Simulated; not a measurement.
Start of a relaxation of diamond-type C, (110) cell, strained to C -2.0% (held in plane at the lattice of C strained by -2 %):

```
CELL_PARAMETERS angstrom
      2.47496     0.00000     0.00000
      0.00000     3.50012     0.00000
      0.00000     0.00000     2.56082
ATOMIC_POSITIONS crystal
  C  0.00000 0.00000 0.00000
  C  0.50000 0.25000 0.00000
  C  0.50000 0.50000 0.50000
  C  0.00000 0.75000 0.50000
```

Level of theory: PBE (plane waves to 420 eV, PAW). Spin–orbit coupling is left out. Its k-point mesh 12×9×12, Fermi–Dirac width 0.01 eV.

Held fixed: cell quantities a, b, angles; free forces relaxed under 0.01 eV/Å.

Task: What does it relax into, and how much energy is released?

Result: The energy falls by 0.010 eV, and the end has space group Imma, which the start had and the run cannot lower.

```
CELL_PARAMETERS angstrom
      2.47496     0.00000     0.00000
      0.00000     3.50012     0.00000
      0.00000     0.00000     2.53324
ATOMIC_POSITIONS crystal
  C  0.00000 0.99959 0.00000
  C  0.50000 0.25041 0.00000
  C  0.50000 0.49959 0.50000
  C  0.00000 0.75041 0.50000
```
